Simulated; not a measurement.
Take CaS in the rock salt structure (space group Fm-3m, No. 225; a = 5.7120 Å) as the base. Axes: x, y, z lie along the cube axes.

The values are results of PBE/PAW, no SOC, not measurements.

Modification: the cell is compressed by 2.50 % along z with no lateral relaxation, atoms relaxed at fixed cell.

Predict the stress tensor and what it implies for the stiffness.

Stress of the strained cell less that of the base (GPa, compression positive):
```
   0.62    0.00    0.00
   0.00    0.62    0.00
   0.00    0.00    3.61
```

Then −Δσ_ii/ε with ε = -0.0250 gives secant stiffness values (nonlinear terms included at this strain): C33 ≈ 145 GPa, C13 ≈ 25 GPa and C23 ≈ 25 GPa.

As a check, the harmonic strain energy −½ V₀ Δσ:ε is 6.6 meV/atom; the computed energy rise is 6.2 meV/atom.

No phonon test of stability was made.
